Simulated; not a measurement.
The starting structures come from a database of crystals and need not be the phases stable at ambient conditions.

 Where the default PAW files enter, the runs use the earlier of the program's two default sets.

Input:

```
CELL_PARAMETERS angstrom
      4.00664     0.00000     0.00000
      0.00000     4.00664     0.00000
      2.00332     2.00332     2.83312
ATOMIC_POSITIONS crystal
  Mg 0.00000 0.00000 0.00000
  S  0.25000 0.75000 0.50000
```

Space group of this cell: F-43m, zinc blende. The cell is taken as given.

Level of theory: r2SCAN (plane waves, PAW).

The current runs along the normal of the first two printed vectors; no spin-orbit coupling. Scaled by the factor s: all lengths (ions clamped). The meshes follow the cell: 12×12×12 and 8×8 across at s = 0.98, 10×10×10 and 8×8 across at s = 1.00, 10×10×10 and 8×8 across at s = 1.02.

```tsv
s	mean pressure (GPa)	slowest mid-gap decay constant κ (1/Å)
0.98	4.0	?
1.00	-0.1	0.283
1.02	-3.2	0.271
```

Question: Take the slope of the slowest mid-gap decay constant κ against ln s from the two given rows, extrapolate to s = 0.98, and say what the run there gives.

Answer: Slope = (0.271 − 0.283) / ln 1.02 = -0.606 1/Å. The line gives 0.283 + (-0.606) × ln 0.98 = 0.295 1/Å. The run gives 0.296 1/Å, which agrees with the line within the rounding of the printed values.
